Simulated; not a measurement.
Start of a relaxation of (GaN)11/(InN)1 zinc blende (001) superlattice on GaN (GaN and InN held in this type, which need not be the stable form):

```xyz
24
Lattice="3.2163 0.0000 0.0000 0.0000 3.2163 0.0000 0.0000 0.0000 27.7160" Properties=species:S:1:pos:R:3 pbc="T T T"
Ga     0.0000     0.0000     0.0000
N      1.6082     0.0000     1.1371
Ga     1.6082     1.6082     2.2743
N      0.0000     1.6082     3.4114
Ga     0.0000     0.0000     4.5485
N      1.6082     0.0000     5.6857
Ga     1.6082     1.6082     6.8228
N      0.0000     1.6082     7.9599
Ga     0.0000     0.0000     9.0971
N      1.6082     0.0000    10.2342
Ga     1.6082     1.6082    11.3713
N      0.0000     1.6082    12.5084
Ga     0.0000     0.0000    13.6456
N      1.6082     0.0000    14.7827
Ga     1.6082     1.6082    15.9199
N      0.0000     1.6082    17.0570
Ga     0.0000     0.0000    18.1941
N      1.6082     0.0000    19.3313
Ga     1.6082     1.6082    20.4684
N      0.0000     1.6082    21.6055
Ga     0.0000     0.0000    22.7427
N      1.6082     0.0000    23.8798
In     1.6082     1.6082    25.2293
N      0.0000     1.6082    26.5789
```

Level of theory: PBE (plane waves to 420 eV, PAW). Scalar-relativistic, without spin–orbit coupling. Its k-point mesh 10×10×1, Fermi–Dirac width 0.01 eV.

Held fixed: cell quantities a, b, angles; free forces relaxed under 0.02 eV/Å.

What does it relax into, and how much energy is released?

The energy falls by 0.055 eV, and the end has space group P-4m2, which the start had and the run cannot lower.

```xyz
24
Lattice="3.2163 0.0000 0.0000 0.0000 3.2163 0.0000 0.0000 0.0000 27.8218" Properties=species:S:1:pos:R:3 pbc="T T T"
Ga     0.0000     0.0000     0.0421
N      1.6082     0.0000     1.1819
Ga     1.6082     1.6082     2.3188
N      0.0000     1.6082     3.4560
Ga     0.0000     0.0000     4.5928
N      1.6082     0.0000     5.7299
Ga     1.6082     1.6082     6.8668
N      0.0000     1.6082     8.0038
Ga     0.0000     0.0000     9.1408
N      1.6082     0.0000    10.2777
Ga     1.6082     1.6082    11.4147
N      0.0000     1.6082    12.5517
Ga     0.0000     0.0000    13.6886
N      1.6082     0.0000    14.8256
Ga     1.6082     1.6082    15.9626
N      0.0000     1.6082    17.0995
Ga     0.0000     0.0000    18.2366
N      1.6082     0.0000    19.3734
Ga     1.6082     1.6082    20.5106
N      0.0000     1.6082    21.6475
Ga     0.0000     0.0000    22.7873
N      1.6082     0.0000    23.9107
In     1.6082     1.6082    25.3256
N      0.0000     1.6082    26.7405
```
